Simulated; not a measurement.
The slab is wurtzite AlN(10-10), 3x2 cell, 3 double layers, lowest double layer fixed; cell 9.3 x 10.0 Å; two cation sites carry OH and two anion sites H; about 6 Å thick over the host's atoms, 24 atoms held. Computed with PBE-D3(BJ) (plane waves to 420 eV, PAW). Sampling: 1x1x1 k points. The slab states were run without spin polarisation. Results hold for this slab, coverage and mesh. Energies are static: no zero-point or thermal part. Each state was relaxed from one prepared geometry.

One H2O a cell is brought to the surface left by an earlier step (the surface fragment of TMA exchanges a second ligand with a neighbouring O-H group), after CH4 has left. Relaxed result near the molecule:

```
atom     x (Å)  y (Å)   z (Å)
------  ------  -----  ------
N(12)    0.009  7.171   7.454
Al(13)  -0.006  4.144   7.423
Al(37)   2.793  4.928   7.373
O(72)    1.347  4.867   8.653
O(74)   -1.327  4.887   8.631
Al(a0)  -0.001  6.135   9.006
C(a5)    0.019  7.008  10.760
H(a6)    0.019  6.279  11.583
H(a7)    0.904  7.648  10.894
H(a8)   -0.859  7.656  10.907
O(c0)    1.946  2.894  10.628
H(c1)    1.512  3.171  11.449
H(c2)    1.686  3.587   9.977
```

### Question
What is the adsorption energy against the free H2O and the slab before, and how much of it is dispersion?

### Answer
-0.37 eV (negative: bound); the D3 term gives -0.12 eV of it. Its closest contacts to the rest of the cell: H(c2)...O(72) 1.87 Å, O(c0)...O(72) 2.86 Å, H(c2)...Al(13) 3.11 Å.

Here TMA is trimethylaluminium monomer, Al(CH3)3.
